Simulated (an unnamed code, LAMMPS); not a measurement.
# Σ51 (1 1 10) [1-10] symmetric tilt, annealed from start 2, in Al (fcc)

Cell 28.86 × 17.15 × 25.57 Å, Al756, 756 atoms. Prepared with Mendelev's EAM (Al_mm.eam.fs) in LAMMPS: 40 ps at 600 K, cooling over 40 ps and minimisation with the cell free along the normal, at the potential's lattice parameter; then scaled to the PBE one. 

Method: PBE, support functions at accuracy medium on the grid of 420 eV (PAW; the unnamed code).

Basis: localised support functions (accuracy medium) on a full density matrix. k-points: zone centre alone; occupations: Fermi-Dirac, 0.10 eV; spin polarisation not allowed. Scalar-relativistic, no spin-orbit coupling.

The coordination (neighbours within 3.387 Å) is 0.8 % 10-fold, 7.1 % 11-fold, 91.3 % 12-fold, 0.8 % 13-fold and the Al-Al bonds, mean ± spread comes out as 2.870 ± 0.062 Å. The pressure comes out as -0.16 GPa and the cost of the final run is around 90 core-minutes (rough), 11 SCF iterations, 14 GiB.
